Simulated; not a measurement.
System: ZrSiO₄ (I4₁/amd, No. 141). Method: PBE (PAW).

Run with plane-wave cutoff 520 eV, 8×8×8 k mesh, scalar-relativistic PAW data made under PBE.

Computed at the level's own relaxed cell.

Task: What does this level give for the Voigt–Reuss–Hill bulk modulus, polycrystal shear modulus (Hill average), Young modulus and Poisson ratio?

Result: 
- Voigt–Reuss–Hill bulk modulus: 204 GPa
- polycrystal shear modulus (Hill average): 96.8 GPa
- Young modulus: 251 GPa
- Poisson ratio: 0.295

Elastic constants are with the ions relaxed.

Static lattice: no zero-point or thermal effects.

The program is a first-principles code.
